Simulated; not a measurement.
Input:

```
CELL_PARAMETERS angstrom
      0.00000     2.09058     2.09058
      2.09058     0.00000     2.09058
      2.09058     2.09058     0.00000
ATOMIC_POSITIONS crystal
  Ti 0.00000 0.00000 0.00000
  N  0.50000 0.50000 0.50000
```

Method: PBEsol, DFPT electron-phonon coupling, linearised Boltzmann equation (plane waves, PAW, scalar-relativistic). Condition of this run: hydrostatic pressure 5 GPa (the target of the relaxation). Geometry: relaxed with this functional, without spin-orbit coupling, then loaded as said.

**Question.** What phonon-limited resistivity does this give at 300 K?

**Answer.** 12.9 μΩ·cm.

**Question.** How long is the mean free path there?

**Answer.** 4.7 nm, weighted by the current that each state carries. Wires not much wider than this gain resistivity from their walls.

A metal at this level (no band gap). Only scattering by harmonic phonons is included (no impurities, grain boundaries, electron-electron scattering or thermal expansion). Spin-orbit coupling is left out. Halving the electron mesh (36x36x36) moves the resistivity by up to 1 % at 300 K, the mean free path by up to 3 %. Smearing 0.20 eV; phonons on a 6x6x6 q mesh, which this run doesn't test.
